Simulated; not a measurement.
A bare Na wire along [100], 21 atoms a period, off equilibrium:

```
CELL_PARAMETERS angstrom
     24.00000     0.00000     0.00000
      0.00000    24.00000     0.00000
      0.00000     0.00000     4.20000
ATOMIC_POSITIONS crystal
  Na 0.23750 0.41250 0.50000
  Na 0.23750 0.58750 0.50000
  Na 0.32500 0.32500 0.00000
  Na 0.32500 0.50000 0.00000
  Na 0.32500 0.67500 0.00000
  Na 0.41250 0.23750 0.50000
  Na 0.41250 0.41250 0.50000
  Na 0.41250 0.58750 0.50000
  Na 0.41250 0.76250 0.50000
  Na 0.50000 0.32500 0.00000
  Na 0.50000 0.50000 0.00000
  Na 0.50000 0.67500 0.00000
  Na 0.58750 0.23750 0.50000
  Na 0.58750 0.41250 0.50000
  Na 0.58750 0.58750 0.50000
  Na 0.58750 0.76250 0.50000
  Na 0.67500 0.32500 0.00000
  Na 0.67500 0.50000 0.00000
  Na 0.67500 0.67500 0.00000
  Na 0.76250 0.41250 0.50000
  Na 0.76250 0.58750 0.50000
```

Method: PBE (plane waves to 420 eV, PAW). Mesh 1×1×16. No spin polarisation. One-dimensional cell, images about 11 Å apart. An idealised model, cut from the bulk lattice. Fermi–Dirac width 0.05 eV.

**Question.** What forces act on the atoms (eV/Å, in the order given)?

**Answer.** 
| atom | Fx | Fy | Fz |
|---|---|---|---|
| Na1 | 0.020 | 0.076 | 0.000 |
| Na2 | 0.020 | -0.076 | 0.000 |
| Na3 | 0.002 | 0.002 | 0.000 |
| Na4 | -0.006 | 0.000 | 0.000 |
| Na5 | 0.002 | -0.002 | 0.000 |
| Na6 | 0.076 | 0.020 | 0.000 |
| Na7 | -0.006 | -0.006 | 0.000 |
| Na8 | -0.006 | 0.006 | 0.000 |
| Na9 | 0.076 | -0.020 | 0.000 |
| Na10 | 0.000 | -0.006 | 0.000 |
| Na11 | 0.000 | 0.000 | 0.000 |
| Na12 | 0.000 | 0.006 | 0.000 |
| Na13 | -0.076 | 0.020 | 0.000 |
| Na14 | 0.006 | -0.006 | 0.000 |
| Na15 | 0.006 | 0.006 | 0.000 |
| Na16 | -0.076 | -0.020 | 0.000 |
| Na17 | -0.002 | 0.002 | 0.000 |
| Na18 | 0.006 | 0.000 | 0.000 |
| Na19 | -0.002 | -0.002 | 0.000 |
| Na20 | -0.020 | 0.076 | 0.000 |
| Na21 | -0.020 | -0.076 | 0.000 |
